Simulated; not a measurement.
## CsPbI3, pressure series

The parent structure is CsPbI$_{3}$ in the cubic perovskite structure (space group Pm-3m, No. 221).

```
CsPbI3
1.0
    6.33267     0.00000     0.00000
    0.00000     6.33267     0.00000
    0.00000     0.00000     6.33267
Cs Pb I
1 1 3
Direct
  0.00000   0.00000   0.00000
  0.50000   0.50000   0.50000
  0.00000   0.50000   0.50000
  0.50000   0.50000   0.00000
  0.50000   0.00000   0.50000
```

Cell and atoms are relaxed at each pressure.

Level of theory: r2SCAN, no spin-orbit coupling.

Notes on the quantities. enthalpy: H = E + PV relative to the base's energy.

```
variant           lattice parameter a  band gap        enthalpy
----------------  -------------------  --------  --------------
base                          6.333 Å   1.70 eV               –
pressure −2 GPa               6.741 Å   2.14 eV   -0.69 eV/atom
pressure −1 GPa               6.484 Å   1.91 eV   -0.33 eV/atom
pressure 3 GPa                6.061 Å   1.18 eV   +0.89 eV/atom
pressure 7 GPa                    ___       ___   +1.93 eV/atom
pressure 15 GPa               5.588 Å      zero   +3.79 eV/atom
pressure 30 GPa               5.313 Å      zero   +6.80 eV/atom
pressure 50 GPa               5.095 Å      zero  +10.30 eV/atom
pressure 75 GPa               4.916 Å      zero  +14.21 eV/atom
pressure 100 GPa              4.788 Å      zero  +17.76 eV/atom
```

Problem. Fill in the withheld entries from the trend.

Solution. 
- pressure 7 GPa, lattice parameter a: 5.845 Å
- pressure 7 GPa, band gap: 0.63 eV

The mesh was chosen for an insulator and is coarse for the gapless case. Spin-orbit coupling, missing from the scalar runs, can matter with I and Pb. Load acts through the strain it causes; cell and atoms are relaxed under it. Stability against distortions was not tested. Competing high-pressure phases were not computed. The final runs are not spin-polarised. Many cubic perovskites are stable only at high temperature; tilts and polar distortions were not tested. This is not the structure that CsPbI3 has at room temperature and ambient pressure. The zero or small gap of CsPbI3 under pressure 15 GPa, CsPbI3 under pressure 30 GPa, CsPbI3 under pressure 50 GPa and CsPbI3 under pressure 75 GPa can change with the level of theory.
